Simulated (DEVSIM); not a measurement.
**abrupt In0.49Ga0.51P p-n junction**

System: abrupt In0.49Ga0.51P p-n junction, at 250 K.

```csv
layer (left to right),material,thickness (μm),Nd (cm⁻³),Na (cm⁻³),τn (s),τp (s)
1,In0.49Ga0.51P,0.620,-,9.9e15,6.8e-10,6.8e-10
2,In0.49Ga0.51P,0.660,7.4e14,-,6.8e-10,6.8e-10
```

Left contact: ohmic. Right contact: ohmic. Voltage is applied to the left contact. Recombination: SRH at mid-gap, Auger. Mobility is μmin + (μ − μmin)/(1 + (N/Nref)^α).

The device is made up for the run: typed textbook-type constants, with dimensions and the other settings drawn at random. Values at 300 K; Nc and Nv go as T^1.5, mobilities as T to minus their exponent, the gap by Varshni's rule with the affinity fixed.

```csv
parameter,In0.49Ga0.51P
gap (eV),1.89
affinity (eV),4
permittivity,11.8
Nc (cm⁻³),9e17
Nv (cm⁻³),1.3e19
μn (cm²/Vs),1500
μp (cm²/Vs),80
"μn,min",400
"μp,min",15
"Nref,n",2e16
"Nref,p",1.5e17
αn,0.7
αp,0.8
T exponent of μn,1.66
T exponent of μp,2
Cn (cm⁶/s),3e-30
Cp (cm⁶/s),3e-30
Varshni α (eV/K),0.0005
Varshni β (K),250
```

DEVSIM, 1D drift-diffusion, Boltzmann statistics, complete ionisation; no tunnelling, impact ionisation, image-force lowering or self-heating.

```json
{
  "potential_step_across_the_device_at_zero_bias": "1.613 V",
  "largest_field_in_the_device_at_zero_bias": "25000 V/cm",
  "Dark forward voltage at 1 A/cm²": "1.490 V",
  "Dark forward voltage at 100 A/cm²": "1.635 V"
}
```

Dark forward current:

(V (V), J (A/cm²)): (0.25, 2.1e-14); (0.30, 6.9e-14); (0.40, 7.5e-13); (0.45, 2.5e-12); (0.50, 8.3e-12); (0.55, 2.8e-11); (0.65, 3.1e-10); (0.70, 1.0e-9); (0.75, 3.5e-9); (0.80, 1.2e-8); (0.90, 1.3e-7); (0.95, 4.5e-7); (1.00, 1.6e-6); (1.05, 5.4e-6); (1.15, 6.5e-5); (1.20, 0.00023); (1.25, 0.00083); (1.30, 0.0031); (1.40, 0.053); (1.45, 0.26); (1.50, 1.4); (1.55, 7.8); (1.65, 150); (1.70, 380); (1.75, 710); (1.80, 1100); (1.90, 1900); (1.95, 2200)
